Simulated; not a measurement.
Starting structure for the (11-20) surface of trigonal Te in its 1x1 cell, outermost plane spacing 0.31 Å in the ideal cut.

```xyz
18
Lattice="5.9696 0.0000 0.0000 0.0000 7.4736 0.0000 0.0000 0.0000 27.5000" Properties=species:S:1:pos:R:3 pbc="T T T"
Te     1.9899     4.8020     8.2002
Te     3.9797     2.6715     8.2002
Te     0.0000     0.0000     8.5126
Te     1.9899     1.0652    10.3577
Te     3.9797     6.4083    10.3577
Te     0.0000     3.7368    10.6700
Te     1.9899     4.8020    12.5151
Te     3.9797     2.6715    12.5151
Te     0.0000     0.0000    12.8275
Te     1.9899     1.0652    14.6725
Te     3.9797     6.4083    14.6725
Te     0.0000     3.7368    14.9849
Te     1.9899     4.8020    16.8300
Te     3.9797     2.6715    16.8300
Te     0.0000     0.0000    17.1423
Te     1.9899     1.0652    18.9874
Te     3.9797     6.4083    18.9874
Te     0.0000     3.7368    19.2998
```

The numbers are results of PBE with D3(BJ) dispersion (plane waves to 420 eV, PAW), not measurements.

Slab: 18 atoms, 11.1 Å thick at the start; k 7x5x1, smearing 0.1 eV, dipole-corrected; all atoms relaxed; symmetry of the start imposed; no spin, no spin-orbit, no U.

Problem. Which atoms move most when this structure relaxes, how far, and what energy is gained?

Solution. the energy falls by 0.63 eV. Moves over a fifth of the largest (Å, atoms counted from 1):

```json
[
 {"atom": "Te18", "Δx": "0.00", "Δy": "0.00", "Δz": "-0.59"},
 {"atom": "Te12", "Δx": "0.00", "Δy": "0.00", "Δz": "-0.29"},
 {"atom": "Te6", "Δx": "0.00", "Δy": "0.00", "Δz": "-0.26"},
 {"atom": "Te1", "Δx": "0.00", "Δy": "-0.06", "Δz": "0.22"},
 {"atom": "Te2", "Δx": "0.00", "Δy": "0.06", "Δz": "0.22"},
 {"atom": "Te4", "Δx": "-0.03", "Δy": "0.02", "Δz": "0.20"},
 {"atom": "Te5", "Δx": "0.03", "Δy": "-0.02", "Δz": "0.20"},
 {"atom": "Te3", "Δx": "0.00", "Δy": "0.00", "Δz": "0.17"},
 {"atom": "Te10", "Δx": "0.02", "Δy": "0.01", "Δz": "0.15"},
 {"atom": "Te11", "Δx": "-0.02", "Δy": "-0.01", "Δz": "0.15"},
 {"atom": "Te15", "Δx": "0.00", "Δy": "0.00", "Δz": "-0.15"},
 {"atom": "Te9", "Δx": "0.00", "Δy": "0.00", "Δz": "-0.13"}
]
```

Path of the relaxation:

```tsv
step	E − E_final (eV)	largest force component (eV/Å)
1	0.630	0.758
2	0.240	0.335
3	0.130	0.246
4	0.067	0.240
5	0.009	0.107
7	0.003	0.058
8	0.000	0.020
9	0.000	0.006
```
